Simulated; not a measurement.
PBE against PBEsol: Mg2Si, biaxial strain −0.74 %, plane normal [111], relaxed out of plane

Take Mg2Si (space group Fm-3m, No. 225; a = 6.364 Å) as the base. Axes: x, y, z lie along the cube axes.

(Cell as relaxed with PBE.)

Levels (PAW, earlier PAW set): PBE (420 eV, scalar-relativistic without spin-orbit coupling); PBEsol (420 eV, no spin-orbit coupling).

Each level relaxes its own structure.

| base | PBE | PBEsol |
|---|---|---|
| volume per atom | 21.48 Å³ | 21.09 Å³ |
| lattice parameter a | 6.364 Å | 6.325 Å |
| band gap | 0.22 eV | 0.12 eV |

The change: biaxial strain −0.74 %, plane normal [111], relaxed out of plane (Cartesian); in-plane vectors clamped, the third vector and the atoms free.

| quantity | PBE | PBEsol |
|---|---|---|
| energy relative to the base (free energy F) | +0.9 meV/atom | (withheld) |
| valence-band top at Γ (three highest levels, from the VBM) | 0.00, 0.00, -0.06 eV | (withheld) |
| valley order (the lowest conduction-band minima on the path, energy above the VBM, named in the base's zone) | X along [010] 0.18 eV; L along [1-1-1] 1.24 eV; L along [111] 1.34 eV | (withheld) |

Q: Given the PBE results, estimate those of PBEsol.

A: 
- energy relative to the base (free energy F), PBEsol: +1.0 meV/atom
- valence-band top at Γ (three highest levels, from the VBM), PBEsol: 0.00, 0.00, -0.06 eV
- valley order (the lowest conduction-band minima on the path, energy above the VBM, named in the base's zone), PBEsol: X along [010] 0.08 eV; L along [1-1-1] 1.28 eV; L along [111] 1.38 eV

Both order the valleys alike; the two agree on the valence-band top at Γ. Neither level is exact; PBEsol is the comparison here, not a measurement.

Stability against distortions was not tested. The zero or small gap of Mg2Si can change with the level of theory.
